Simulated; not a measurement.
Consider a periodic stack without vacuum, fcc Al (1 1 0) on alpha cristobalite (1 0 0), one O vacancy in the substrate about 2 Å from each interface (film strained to the substrate, started from cuts of the bulks and a machine-learned relaxation): substrate slab Si12O20, film Al24, surface cells [[0, 1], [-1, 0]] and [[-1, 2], [-1, -1]], film strained by +1.4 and +2.7 %, outermost planes OSi/OSi and Al/Al as cut, which need not be the usual terminations and can put a slab off its formula. Its start:

```yaml
crystal:
  lattice:
    - [7.09880, 0.00000, 0.02571]
    - [0.00000, 5.08305, 0.03547]
    - [1.87466, -1.50143, 27.07934]
  atoms:
    - { symbol: Si, position: [0.73220, 0.87465, 0.14412] }
    - { symbol: Si, position: [0.24304, 0.25070, 0.03243] }
    - { symbol: Si, position: [0.45723, 0.33273, 0.12682] }
    - { symbol: Si, position: [0.95645, 0.73499, 0.05128] }
    - { symbol: O, position: [0.92964, 0.86085, 0.10844] }
    - { symbol: O, position: [0.38308, 0.18942, 0.07580] }
    - { symbol: O, position: [0.64439, 0.17027, 0.14094] }
    - { symbol: O, position: [0.12213, 0.95225, 0.02421] }
    - { symbol: O, position: [0.79447, 0.86947, 0.20138] }
    - { symbol: O, position: [0.07984, 0.46105, 0.05443] }
    - { symbol: O, position: [0.29114, 0.27178, 0.17025] }
    - { symbol: Si, position: [0.66186, 0.89263, 0.33704] }
    - { symbol: Si, position: [0.19457, 0.28879, 0.22593] }
    - { symbol: Si, position: [0.41611, 0.38865, 0.32087] }
    - { symbol: Si, position: [0.94026, 0.79426, 0.24175] }
    - { symbol: O, position: [0.83385, 0.80561, 0.29672] }
    - { symbol: O, position: [0.48837, 0.68580, 0.33277] }
    - { symbol: O, position: [0.34863, 0.37704, 0.26497] }
    - { symbol: O, position: [0.58951, 0.18214, 0.32341] }
    - { symbol: O, position: [0.11533, 0.00059, 0.24063] }
    - { symbol: O, position: [0.73144, 0.90468, 0.39239] }
    - { symbol: O, position: [0.01976, 0.49688, 0.23033] }
    - { symbol: O, position: [0.24262, 0.31404, 0.35962] }
    - { symbol: Si, position: [0.59281, 0.00544, 0.52111] }
    - { symbol: Si, position: [0.12504, 0.32046, 0.41440] }
    - { symbol: Si, position: [0.35302, 0.49824, 0.50805] }
    - { symbol: Si, position: [0.88100, 0.83007, 0.43381] }
    - { symbol: O, position: [0.79078, 0.93997, 0.48858] }
    - { symbol: O, position: [0.42430, 0.80589, 0.50353] }
    - { symbol: O, position: [0.27637, 0.40514, 0.45465] }
    - { symbol: O, position: [0.54589, 0.31318, 0.51061] }
    - { symbol: O, position: [0.06952, 0.01224, 0.42218] }
    - { symbol: Al, position: [0.19748, 0.82408, 0.64342] }
    - { symbol: Al, position: [0.51461, 0.45039, 0.64767] }
    - { symbol: Al, position: [0.87311, 0.13736, 0.64654] }
    - { symbol: Al, position: [0.19929, 0.33394, 0.59114] }
    - { symbol: Al, position: [0.55965, 0.93794, 0.60933] }
    - { symbol: Al, position: [0.87158, 0.61479, 0.60117] }
    - { symbol: Al, position: [0.82050, 0.16667, 0.75058] }
    - { symbol: Al, position: [0.14466, 0.83279, 0.74918] }
    - { symbol: Al, position: [0.48444, 0.49800, 0.75298] }
    - { symbol: Al, position: [0.82414, 0.65619, 0.70301] }
    - { symbol: Al, position: [0.16884, 0.33343, 0.69987] }
    - { symbol: Al, position: [0.49174, 0.99058, 0.70862] }
    - { symbol: Al, position: [0.45413, 0.50284, 0.85710] }
    - { symbol: Al, position: [0.78781, 0.18547, 0.85439] }
    - { symbol: Al, position: [0.11956, 0.85726, 0.85234] }
    - { symbol: Al, position: [0.46752, 0.00332, 0.80925] }
    - { symbol: Al, position: [0.79824, 0.67361, 0.80857] }
    - { symbol: Al, position: [0.13460, 0.34631, 0.80605] }
    - { symbol: Al, position: [0.09271, 0.89911, 0.95425] }
    - { symbol: Al, position: [0.42926, 0.47597, 0.96160] }
    - { symbol: Al, position: [0.75833, 0.20254, 0.95611] }
    - { symbol: Al, position: [0.10441, 0.38212, 0.91078] }
    - { symbol: Al, position: [0.44212, 0.99190, 0.91103] }
    - { symbol: Al, position: [0.77075, 0.69090, 0.91382] }
```

The start was prepared with a machine-learned potential, and the result is one local minimum, with the in-plane cell held and forces under 0.04 eV/Å; the film can end far from its bulk form.

Calculation: PBE (plane waves to 420 eV, PAW). Spin–orbit coupling is left out; the runs are not spin-polarised; PBE gaps are too small against experiment. Its k-point mesh 4×5×1, Fermi–Dirac width 0.05 eV.

Q: Predict the relaxed interface.

A: 
```
Property                                                                                   Result
--------------------------------------------------------------------------------  ---------------
interface area                                                                            36.1 Å²
period                                                                                    26.69 Å
gaps between the outermost planes at the two interfaces                           2.42 and 2.43 Å
Al–Si contacts across the interfaces within 1.22 times the sum of covalent radii   4, mean 2.49 Å
```
